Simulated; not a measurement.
# A self-consistent single point of MnO (R3m, 4 atoms in the cell) with the unnamed code

Level of theory: PBE+U (plane waves, PAW; the unnamed code).

Input as run:

Unnamed-code input:
```yaml
# MnO
crystal:
  lattice:
    - [4.41780000, 2.20890000, 2.20890000]
    - [2.20890000, 4.41780000, 2.20890000]
    - [2.20890000, 2.20890000, 4.41780000]
  atoms:
    - { symbol: Mn, position: [0.00326700, 0.00326700, 0.00326700], spin: 5.0 }
    - { symbol: Mn, position: [0.50000000, 0.50000000, 0.50000000], spin: -5.0 }
    - { symbol: O, position: [0.25000000, 0.25000000, 0.25000000] }
    - { symbol: O, position: [0.75000000, 0.75000000, 0.75000000] }
basis:
  ecutwfc: 30.9 Ry
kpoints:
  mp_grid:
    grid: [6, 6, 6]
hamiltonian:
  xc: pbe
  pseudopotentials:
    kind: paw
  hubbard:
    sites:
      - { species: Mn, l: d, u_eff: 3.9 }
magnetization:
  spin_polarized: true
scf:
  occupations:
    method: fermi_dirac
    width: 0.0007 Ry
output:
  forces: true
  eigenvalues: true
  stress: true
```

Output (repeated stretches shortened):

```
WARN dft: RAYON_NUM_THREADS=1 ignored (pool sized by the plan → 1); use --threads N
basis.fft_grid_basis auto: the FFT boxes are laid along the combinations [[1, 0, -1], [0, 1, -1], [0, 0, 1]] of the cell's own vectors, 3.124, 3.124 and 5.411 …
Mn: projections on atomic orbitals take those of the free atom [Ne] 3s2 3p6 3d5 4s2, of charge +0.00 (hamiltonian.pseudopotentials.projection_atoms) …
O: projections on atomic orbitals take those of the free atom [He] 2s2 2p4, of charge +0.00 (hamiltonian.pseudopotentials.projection_atoms) …
Pseudopotentials: kind: paw
Pseudopotential: Mn, paw, valence charge 15
Pseudopotential: O, paw, valence charge 6
Crystal: 4 atoms, lattice volume = 43.111 Å³
Basis set: ecut = 420.4159175005146 eV, 821 PW (Γ), FFT grids on a1−a3, a2−a3, a3, exchange–correlation on 48×48×80 points (8 copies of the dense FFT grid, shifted against one another)
Bands: 32, of which v1, the nominal top of the filled ones, is band 21 counted from 1 (20 counted from 0)
Symmetry: 6 space group operations
Space group: R3m (ITA 160), of the structure as read, at distance tolerance 3.5e-5 Å
Magnetic group: BNS 160.65 (UNI 1295), of the structure as read, at distance tolerance 3.5e-5 Å
k-points: 32 of 216 (time reversal used)
Initial density: superposition of atomic densities (chi_scale 0.1, normalization cell, long waves kept (reshape's long-wave potential 0.01 eV rms))
Starting moments: Σ|m| = 10 μB on 2 of 4 sites
Starting magnetic order: compensated ferrimagnet; no operation exchanges its spin sublattices
Initial wavefunctions: pseudopotential atomic-orbital guess
Eigensolver: davidson
Functional: x = pbe(κ = 0.804, μ = 0.2195149727645171), c = pbe(β = 0.06672455060314922)
SCF iter   1: F=—  HF=-8932.695624 eV  |F-HF|=—  |Δ(HF+E_count)|=         —  Δρ=8.94e-2 (↑8.94e-2 ↓8.93e-2)  dr2=1.07e1  dr2_m=1.01e-1  M=0.000 μB ∫|m|=9.106 μB  β_m=1.00  ethr=3.10e-3  ⟨swp⟩=4.2  Hψ=7228  notcnv=0  defer=1
all-band conjugate gradients solve this SCF's bands
preconditioner: auto → none
SCF iter   2: F=—  HF=-8931.202914 eV  |F-HF|=—  |Δ(HF+E_count)|=    1.49e0  Δρ=2.70e-2 (↑2.70e-2 ↓2.70e-2)  dr2=8.88e-1  dr2_m=7.19e-2  M=0.000 μB ∫|m|=9.430 μB  β_m=1.00  ethr=3.10e-3  ⟨swp⟩=3.2  Hψ=4726  notcnv=0  defer=282
SCF iter   3: F=—  HF=-8931.072365 eV  |F-HF|=—  |Δ(HF+E_count)|=   1.31e-1  Δρ=1.12e-2 (↑1.12e-2 ↓1.12e-2)  dr2=1.39e-1  dr2_m=2.65e-3  M=0.000 μB ∫|m|=9.429 μB  β_m=1.00  ethr=2.12e-3  ⟨swp⟩=2.6  Hψ=3548  notcnv=0  defer=286
SCF iter   4: F=—  HF=-8931.127028 eV  |F-HF|=—  |Δ(HF+E_count)|=   5.47e-2  Δρ=6.37e-3 (↑6.37e-3 ↓6.37e-3)  dr2=2.48e-2  dr2_m=1.13e-3  M=0.000 μB ∫|m|=9.428 μB  β_m=0.30  ethr=3.32e-4  ⟨swp⟩=2.2  Hψ=3232  notcnv=0  defer=286
Mixer restart at iter 4: flushing history
spin-set hold released at iteration 4 (site moments contracting)
SCF iter   5: F=—  HF=-8931.142520 eV  |F-HF|=—  |Δ(HF+E_count)|=   1.55e-2  Δρ=4.15e-3 (↑4.15e-3 ↓4.15e-3)  dr2=1.06e-2  dr2_m=8.41e-4  M=0.000 μB ∫|m|=9.430 μB  β_m=0.64  ethr=5.89e-5  ⟨swp⟩=2.2  Hψ=2349  notcnv=0  defer=286
SCF iter   6: F=—  HF=-8931.166084 eV  |F-HF|=—  |Δ(HF+E_count)|=   2.36e-2  Δρ=3.62e-3 (↑3.61e-3 ↓3.62e-3)  dr2=1.82e-2  dr2_m=1.16e-4  M=0.000 μB ∫|m|=9.422 μB  β_m=0.48  ethr=2.53e-5  ⟨swp⟩=3.0  Hψ=3892  notcnv=0  defer=286
SCF iter   7: F=—  HF=-8931.161608 eV  |F-HF|=—  |Δ(HF+E_count)|=   4.48e-3  Δρ=6.61e-4 (↑6.61e-4 ↓6.58e-4)  dr2=1.54e-4  dr2_m=1.31e-4  M=0.000 μB ∫|m|=9.429 μB  β_m=0.60  ethr=2.53e-5  ⟨swp⟩=2.5  Hψ=3060  notcnv=0  defer=286
SCF iter   8: F=—  HF=-8931.161619 eV  |F-HF|=—  |Δ(HF+E_count)|=   1.09e-5  Δρ=1.99e-4 (↑1.97e-4 ↓1.99e-4)  dr2=1.80e-5  dr2_m=1.01e-5  M=0.000 μB ∫|m|=9.429 μB  β_m=0.64  ethr=3.67e-7  ⟨swp⟩=2.2  Hψ=3562  notcnv=0  defer=289
SCF iter   9: F=—  HF=-8931.161626 eV  |F-HF|=—  |Δ(HF+E_count)|=   6.69e-6  Δρ=1.64e-4 (↑1.64e-4 ↓1.62e-4)  dr2=4.08e-5  dr2_m=1.18e-6  M=0.000 μB ∫|m|=9.429 μB  β_m=0.47  ethr=4.28e-8  ⟨swp⟩=2.1  Hψ=3223  notcnv=0  defer=289
SCF iter  10: F=—  HF=-8931.161617 eV  |F-HF|=—  |Δ(HF+E_count)|=   8.84e-6  Δρ=4.04e-5 (↑3.97e-5 ↓4.04e-5)  dr2=8.48e-7  dr2_m=4.17e-7  M=0.000 μB ∫|m|=9.429 μB  β_m=0.44  ethr=4.28e-8  ⟨swp⟩=2.0  Hψ=2560  notcnv=0  defer=289
SCF iter  11: F=-8931.161617 eV  HF=-8931.161617 eV  |F-HF|=2.38e-8  |Δ(HF+E_count)|=   2.80e-8  Δρ=8.80e-6 (↑8.72e-6 ↓8.80e-6)  dr2=1.31e-8  dr2_m=2.52e-8  M=0.000 μB ∫|m|=9.429 μB  ethr=2.38e-10  ⟨swp⟩=8.1  Hψ=9986  notcnv=0
SCF 1 converged in 11 iterations: F = -8931.161617 eV  dr2 = 1.31e-8
SCF converged after 11 iterations
Magnetization: 0.0000 μB (21.0000 up, 21.0000 down)
Absolute magnetization: 9.4303 μB (∫|ρ↑−ρ↓|, with the PAW one-centre terms)
Spin contamination: 4.9229 ħ² per cell (⟨S²⟩ above its minimum at these occupations)
Per-site moments (μB) at R_I (Å): [(4.190621019678891, 0.899421713737509), (-4.215650791031657, 0.9111712500000001), (-0.005074047099492233, 0.9111712500000001), (0.005088477735757111, 0.899421713737509)]
Free energy (F): -8931.161617 eV
Harris-Foulkes:  -8931.161617 eV  (|F-HF|=2.38e-8)
Internal energy: -8931.161617 eV  (E = F + TS)
E sigma→0 (E₀):  -8931.161617 eV
Fermi energy:    13.098267 eV
--- Per-component energies (eV) ---
  E_band       = -500.331525
  E_kinetic    = 949.063591
  E_local      = -4422.301524  (includes V_loc(G=0)·N_el)
  E_nonlocal   = 606.928846
  E_hartree    = 1774.702365
  E_xc         = -369.741726
  E_vxc        = -472.344501  (∫ρ·V_xc dr)
  E_hubbard    = 1.190112  (on-site DFT+U / exact-exchange correction)
  E_vhub       = -18.203841  (the Hubbard potential's part of the band-sum identity)
  E_paw        = -2932.615215  (= ΣΔE_a)
  E_vpaw       = -692.879090  (= ΣTr[D̂ρ^β])
  E_aug_tail   = 0.004884  (compensation charges beyond the density's cutoff)
  E_ewald      = -4538.392950
  E_smearing   = -0.000000  (= −TS)
  E_closure    = 0.000000  (closes the sum)
  Σ components = -8931.161617   (vs F -8931.161617, Δ=0.00e0)
--- Forces (eV/Å), atoms counted from 1 ---
  atom   1  Mn    -0.33005703    -0.33005703    -0.33005703
  atom   2  Mn     0.20607912     0.20607912     0.20607912
  atom   3  O      0.05660815     0.05660815     0.05660815
  atom   4  O      0.06737952     0.06737952     0.06737952
  max |Σ_I F_I| component: 9.76e-6 eV/Å
--- Stress (GPa, compression-positive) ---
       10.075978      -1.226989      -1.226989
       -1.226989      10.075978      -1.226989
       -1.226989      -1.226989      10.075978
  P = ⅓ Tr σ = 10.0760 GPa (100.760 kbar)
  The stress holds the Pulay correction. Without it, at fixed plane waves, as pw.x and ABINIT print it: P = 9.4549 GPa
--- Band table (eV; the first three rows and the last of 64) ---
  k-point 0 ↑: bands = ["-68.0930", "-63.0960", "-36.8706", "-36.8333", "-36.8333", "-31.9668", "-31.9327", "-31.9327", "-6.2158", "-5.1103", "5.5475", "7.2197", "7.2197", "8.8522", "8.8522", "9.4892", "10.4340", "10.4366", "10.4366", "11.5305", [...]
  k-point 1 ↑: bands = ["-68.0917", "-63.0946", "-36.8684", "-36.8463", "-36.8364", "-31.9643", "-31.9491", "-31.9366", "-6.0075", "-5.1044", "5.9524", "7.1196", "7.3499", "8.1901", "8.6394", "9.2420", "9.6584", "10.1608", "10.4236", "11.6020", [...]
  k-point 2 ↑: bands = ["-68.0897", "-63.0914", "-36.8719", "-36.8641", "-36.8427", "-31.9823", "-31.9592", "-31.9446", "-5.5894", "-5.0524", "6.4469", "6.7365", "7.3895", "7.4156", "8.5927", "8.7074", "9.0798", "10.0344", "10.2783", "11.5336", [...]
  k-point 31 ↓: bands = ["-68.0907", "-63.0984", "-36.8671", "-36.8305", "-36.8305", "-31.9711", "-31.9357", "-31.9357", "-5.8624", "-5.5306", "6.6430", "7.3825", "7.3825", "8.0739", "8.8761", "8.8761", "9.7218", "9.7218", "9.8325", "12.1864", [...]
Occupation matrices written to occupation_matrices
```

The run converged in 11 iterations.

The starting cell has typed, rounded lattice constants, without a prior relaxation at this level. Its lattice was rescaled by up to half a per cent. One atom was moved a little off its site on purpose. The magnetic order is the one reached from the typed start; others were not searched systematically. With U or open f shells several self-consistent states can exist. With a pressure of about 10 GPa the cell is away from its equilibrium volume at this level. The unnamed code's pressure includes its estimate of the finite-basis (Pulay) stress. Without the estimate this run gives 9.45 GPa.

These are the values that this program gave, and no reference: magnets with a U can end in a higher state.
